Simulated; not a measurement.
KNbO3 under load, in the non-polar perovskite structure held by symmetry (space group P4/mmm), not the ferroelectric phase stable at room temperature, the program with PBEsol with spin-orbit coupling, rigid bands. Condition of this run: biaxial stress xx = yy = -1 GPa (compression positive) (the target of the relaxation). Band gap 1.48 eV, N_c = 2.59e19 cm⁻³ and N_v = 3.99e20 cm⁻³ at 300 K, conductivity masses along x (a = (4.00, 0.00, 0.00) Å; b = (0.00, 4.00, 0.00) Å; c = (0.00, 0.00, 3.98) Å) of 0.453 mₑ (electrons) and 1.95 mₑ (holes). Take k_BT = 0.02585 eV.

Find the intrinsic carrier density and the intrinsic Fermi level.

n_i = √(N_c N_v) exp(−E_g/2k_BT) = 1.02e20 × exp(−28.62) = 3.8e7 cm⁻³. The level lies (k_BT/2) ln(N_v/N_c) = 35 meV from mid-gap (positive towards the conduction band). Each 0.1 eV added to the gap lowers n_i by a factor of 6.9.

What built-in voltage has an abrupt junction with N_A = 1e17 and N_D = 1e18 cm⁻³, all dopants ionised?

V_bi = E_g/e − (k_BT/e) ln(N_c N_v/(N_A N_D)) = 1.48 − 0.02585 × 11.55 = 1.18 V, for the computed gap.

A film of it is 2 nm thick, with its normal along the direction named. Estimate the confinement energies in an infinite well.

ħ²π²/(2m t²) = 0.376 eV·nm²/(m/mₑ × t²) gives 208 meV for electrons and 48.2 meV for holes, so the gap would widen to about 1.74 eV. Finite barriers and nonparabolic bands lower this, and with several valleys or bands the heaviest mass along the normal sets the lowest level, not this average.

Rigid bands with the computed gap, which PBEsol makes too small, so the real n_i is far lower and the built-in voltage higher; masses take one relaxation time for all states.
